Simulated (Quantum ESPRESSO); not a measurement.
## Quick settings and what they miss: KBr (Fm-3m, 2 atoms in the cell)

Self-consistent single point.

```yaml
crystal:
  lattice:
    - [-3.29454, 0.00000, 3.29454]
    - [0.00000, 3.29454, 3.29454]
    - [-3.29454, 3.29454, 0.00000]
  atoms:
    - { symbol: K, position: [0.00000, 0.00000, 0.00000] }
    - { symbol: Br, position: [0.50000, 0.50000, 0.50000] }
```

Computed with LDA (PZ), GBRV 1.5 ultrasoft (LDA) pseudopotentials (plane waves; Quantum ESPRESSO 7.5).

Base settings: ecutwfc = 40 Ry; ecutrho = 200 Ry; occupations = smearing; smearing = gaussian; degauss = 0.00147 Ry; potentials = {K: k_lda_v1.4.uspp.F.UPF, Br: br_lda_v1.4.uspp.F.UPF}; K_POINTS = automatic 5 5 5 0 0 0; conv_thr = 1e-10 Ry.

Tight run (finer mesh or higher cutoff; not a proven limit): ecutwfc: 40 Ry → 56 Ry; ecutrho: 200 Ry → 280 Ry; conv_thr: 1e-10 Ry → 7.3e-11 Ry; K_POINTS: automatic 5 5 5 0 0 0 → automatic 7 7 7 0 0 0. It gave top of the valence band (on the code's own zero) 0.84 eV; gap on the k-point mesh 4.04 eV; pressure -1.64 GPa.

Quick runs, as changes from the base:
- A: the base itself
- B: degauss: 0.00147 Ry → 0.0147 Ry; K_POINTS: automatic 5 5 5 0 0 0 → automatic 4 4 4 0 0 0
- C: ecutwfc: 40 Ry → 20 Ry; ecutrho: 200 Ry → 100 Ry; smearing: gaussian → fermi-dirac; degauss: 0.00147 Ry → 0.0099958 Ry; K_POINTS: automatic 5 5 5 0 0 0 → automatic 4 4 4 1 1 1
- D: ecutwfc: 40 Ry → 35 Ry; ecutrho: 200 Ry → 280 Ry; smearing: gaussian → methfessel-paxton; degauss: 0.00147 Ry → 0.0099958 Ry; pseudopotentials: {K: k_lda_v1.4.uspp.F.UPF, Br: br_lda_v1.4.uspp.F.UPF} → {K: K.pbe-spn-kjpaw_psl.1.0.0.UPF, Br: br_pbe_v1.4.uspp.F.UPF}; K_POINTS: automatic 5 5 5 0 0 0 → automatic 4 4 4 0 0 0; input_dft: default → pbesol [PBEsol]
- E: ecutrho: 200 Ry → 320 Ry; pseudopotentials: {K: k_lda_v1.4.uspp.F.UPF, Br: br_lda_v1.4.uspp.F.UPF} → {K: K.pbe-spn-kjpaw_psl.1.0.0.UPF, Br: br_pbe_v1.4.uspp.F.UPF}; K_POINTS: automatic 5 5 5 0 0 0 → automatic 6 6 6 0 0 0; input_dft: default → pbesol [PBEsol]
- F: ecutwfc: 40 Ry → 24 Ry; ecutrho: 200 Ry → 120 Ry; K_POINTS: automatic 5 5 5 0 0 0 → automatic 1 1 1 0 0 0

Dashes: energy of D, E, another energy zero; gap of F, left out as unsure on this mesh or at this smearing.

Gaps are read on each run's own mesh, which may miss the band edges.

† marks runs with another functional, U, potentials or spin treatment: their distance from the tight run is not a convergence error alone.

The count of work is k-points × plane waves × bands × iterations; it is no time. 

The starting cell comes from a database of computed structures (which also holds hypothetical and non-ambient phases and stackings), without a prior relaxation at this level.

```tsv
run	energy less tight (meV/atom)	pressure less tight (GPa)	gap on the mesh less tight (eV)	count of work / tight
A	16.3	-0.55	-0.001	0.30
B	16.7	-0.55	-0.001	0.27
C	325.3	-1.15	0.471	0.12
D†	–	1.33	0.249	0.22
E†	–	1.30	0.249	0.48
F	2006.7	12.10	–	0.012
```

Among the runs at the tight run's level, the energy misses run from 16.3 to 2006.7 meV/atom.
